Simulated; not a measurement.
H on the 1x1 (0001) surface of MoP (cut with top plane P), one in a 1x1 cell, energies for each (9.1 Å²). Energies are against ½ H2(g), without zero-point or thermal terms; each row is named by its start.

Computed with PBE (plane waves to 420 eV, PAW).

Slab: 8 atoms with the H, 9.6 Å thick at the start under the adsorbate (thin: gaps and levels are the slab's own); k 10x10x1, smearing 0.1 eV, dipole-corrected; 3 atoms held, the rest relaxed; each run with such symmetry as its start has; no spin, no spin-orbit, no U, no dispersion correction.

A negative adsorption energy means that the adsorbate is more stable on the surface than in its reference. Heights count from the host atoms within 0.3 Å of the top one.

```csv
starting site,E_ads (eV),height (Å),nearest host atom (Å),bonded to,Δ work function (eV),lateral drift (Å)
top P,-0.59,1.42,P 1.43,P,-2.66,0.0
over Mo at depth 1.6 Å,0.38,0.16,Mo 1.80,Mo,-0.66,0.0
hollow P-P-P (H held over the hollow by symmetry),0.90,0.72,P 2.00,none within bonding distance,-0.44,0.0
bridge P-P (span 3.2 Å),0.36,0.16,P 1.74,Mo + P,-0.66,0.6
```
